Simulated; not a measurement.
# Ca on the B site + N vacancy in zinc-blende BN

Computed with PBE, PAW (plane waves to 420 eV). Cell: 64 sites, 2×2×2 repeats of a cell of 8 atoms; final energies on a 2×2×2 shifted mesh. Sites at the start: the B site; N 1.57 Å away. Energies of charged states are corrected for periodic images (point charge plus alignment at distant sites). Dielectric constants: PBE linear response of the host. Host gap at this level: 4.46 eV. Finite-size and sampling errors can reach tenths of an eV here. The semilocal functional narrows the gap, so deep levels can fall outside it. Spin–orbit coupling is left out. Each state is the lowest found from its start.

Formation energies E_f are given with the Fermi level at the valence-band maximum. Chemical conditions: B-rich (Δμ(B) = 0.00 eV, Δμ(N) = -2.35 eV, Δμ(Ca) = -2.87 eV, bounded by CaB6 (Pm-3m); only phases computed here count, gases as isolated molecules at 0 K). Reference phases: B: alpha boron, Ca: fcc Ca, N: N2 molecule in a box.

In at least one state atoms left their starting sites on relaxation (a large move, or an atom on the emptied site), so the name describes the start.

The name describes the start; the neighbours show where the atoms ended.

Charges with a result: +2, +1, 0, −1. Others weren't obtained, and one of them could lie lower, also by skipping a charge.

```
charge         moment (μB)  largest move off a lattice site (Å)  neighbours of the last Ca atom of the defect at the end (Å)  image correction with alignment (eV)  E_f, B-rich (eV)
------  ------------------  -----------------------------------  -----------------------------------------------------------  ------------------------------------  ----------------
+2†     not spin-polarised                                 0.80               N 2.13, N 2.13, N 2.13, B 2.39, B 2.39, B 2.39                                  1.42                 –
+1                     1.0                                 0.67               N 2.09, N 2.09, N 2.09, B 2.38, B 2.38, B 2.38                                  0.44              9.58
0       not spin-polarised                                 0.51               N 2.04, N 2.04, N 2.04, B 2.35, B 2.35, B 2.35                                  0.00             11.26
−1                     1.0                                 0.57               N 2.03, N 2.03, N 2.13, B 2.25, B 2.30, B 2.30                                  0.16             15.18
```

† Not settled in this cell, so no level is given: charge +2: no spin-polarised start tried.

Transition levels above the valence-band maximum: ε(+1/0) = 1.68 eV; ε(0/−1) = 3.92 eV. With a charge missing or unsettled, these needn't be thermodynamic levels.

Flagged in the runs: a doubtful potential alignment, a strain field that reaches the edge of the cell.

All states together cost about 24 core-minutes (a rough figure).
